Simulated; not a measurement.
Functionals compared on Cl on the 1x1 (100) surface of rock-salt ZrC (cut with top plane C + Zr), one in a 2x2 cell, started at the site 'top Zr', in the program (plane waves, PAW). The structure was relaxed with PBE; the other rows are single points on it, each with its references at the same level. Cutoff 420 eV (500 eV for r2SCAN).

Host crystal: rock-salt ZrC, a metal or without a clear band gap (PBE).

Set-up: 33 atoms, 7.0 Å thick at the start under the adsorbate (thin: gaps and levels are the slab's own); mesh 4x4x1; 0.1 eV smearing; dipole correction on; 16 atoms held, the rest relaxed; start symmetry kept, larger cells not searched; no spin, no spin-orbit, no U, no dispersion correction. At the end it is bonded to Zr. In PBE it is, or lies within 0.03 eV of, the lowest of the starts that converged. These notes are the PBE run's. Adsorption energies are against ½ Cl2(g). A negative adsorption energy means that the adsorbate is more stable on the surface than in its reference.

| functional | adsorption energy (eV) | work function of the top face (eV) | change of the work function (eV) | rough cost of the single point |
|---|---|---|---|---|
| PBE | -1.48 | 5.88 | 1.95 | – |
| RPBE | -1.42 | 5.78 | 2.00 | roughly 2.0 core-minutes |
| r2SCAN | ___ | ___ | ___ | roughly 5 core-minutes |

Fill in the missing entries.


- r2SCAN, adsorption energy (eV): -1.75
- r2SCAN, work function of the top face (eV): 6.05
- r2SCAN, change of the work function (eV): 2.06

The program is a first-principles code.
